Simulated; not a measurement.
Results of r²SCAN (PAW) for rock-salt ZnO (high-pressure phase).

Settings: plane-wave cutoff 560 eV, 14×14×14 k mesh, Fermi–Dirac smearing 0.01 eV, scalar-relativistic PAW data made under PBE.

Pressure at four volumes; x = ln(V/9.714 Å³). One pressure is withheld.

```csv
V (Å³/atom),x,P (GPa)
9.131,-0.0619,13.68
9.714,0.0000,0.00
10.102,0.0392,-6.94
10.296,0.0582,?
```

Task: Pass a parabola P(x) through the three rows shown, estimate the bulk modulus and its pressure derivative near zero pressure, and predict the withheld pressure.

Result: Slopes between the rows: (0.00 − (13.68))/(0.0000 − (-0.0619)) = -221.00 and (-6.94 − (0.00))/(0.0392 − (0.0000)) = -177.04 GPa. Their difference over the span 0.1011 is c = 43.96/0.1011 = 434.8 GPa, so P(x) = 13.68 + (-221.00)(x − (-0.0619)) + 434.8 (x − (-0.0619))(x − (0.0000)). At the middle row B = −dP/dx = −[-221.00 + 434.8 × 0.0619] = 194.1 GPa, and B′ = dB/dP = 2c/B = 4.5. At x = 0.0582 the parabola gives -9.82 GPa; the run gives -9.88 GPa. The Birch–Murnaghan fit to the energies at all volumes has B0 = 193 GPa and B′ = 4.4.

Note: the relaxation could not lower the start's symmetry, so the cell can be a saddle point above a distorted one.

The program is a first-principles code.
